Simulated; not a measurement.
# A computed series for TlBr: response to strain

Consider TlBr in the CsCl type structure (space group Pm-3m, No. 221; a = 3.8395 Å).

Strains are applied to the cell and any free atomic positions relax.

Level of theory: LDA (PAW; 420 eV plane waves; no spin-orbit coupling).

Computed cases, in order: isotropic strain −3.00 %; isotropic strain −2.50 %; isotropic strain −2.00 %; isotropic strain −1.50 %; isotropic strain −1.00 %; isotropic strain −0.50 %; the unstrained base; isotropic strain +0.50 %; isotropic strain +1.00 %; isotropic strain +1.50 %; isotropic strain +2.00 %; isotropic strain +2.50 %; isotropic strain +3.00 %.

**Question.** Between which two neighbouring cases does the gap turn between direct and indirect?

**Answer.** Between isotropic strain −2.00 % (1.16 eV, indirect, X → R) and isotropic strain −1.50 % (1.22 eV, direct at X). The whole series: isotropic strain −3.00 %: 0.97 eV, indirect, X → R; isotropic strain −2.50 %: 1.07 eV, indirect, X → R; isotropic strain −2.00 %: 1.16 eV, indirect, X → R; isotropic strain −1.50 %: 1.22 eV, direct at X; isotropic strain −1.00 %: 1.27 eV, direct at X; isotropic strain −0.50 %: 1.32 eV, direct at X; the unstrained base: 1.37 eV, direct at X; isotropic strain +0.50 %: 1.41 eV, direct at X; isotropic strain +1.00 %: 1.45 eV, direct at X; isotropic strain +1.50 %: 1.50 eV, direct at X; isotropic strain +2.00 %: 1.54 eV, direct at X; isotropic strain +2.50 %: 1.58 eV, direct at X; isotropic strain +3.00 %: 1.62 eV, direct at X.

Spin-orbit coupling, missing from the scalar runs, can matter with Tl. Stability against distortions was not tested.
